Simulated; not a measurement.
For CsCl-type SrO (model structure), rVV10 (PAW) gives:

```
Quantity                       Result
---------------------  --------------
lattice parameter a           3.134 Å
enthalpy of formation  -2.583 eV/atom
```

Task: What does HSE06 (plane waves, PAW) give for the same quantities?

Result: 
- lattice constant a: 3.100 Å (drops by 1.1 %)
- formation enthalpy: -2.352 eV/atom (moves by +0.231 eV/atom)

Changes are worked out from the printed values.

Unless a cell is named, each level is at its own relaxed cell (rVV10 15.39, HSE06 14.90 Å³/atom).

Caveats: exact exchange on metals is sensitive to the k mesh and can open a false gap (HSE06). The program's density-functional and Hartree–Fock values are scalar-relativistic unless marked +SOC, with PAW data made under PBE.

A model structure was made by putting elements into a prototype or built by hand; it is no filed structure, need not be a known phase, and can be a saddle point held by its symmetry.
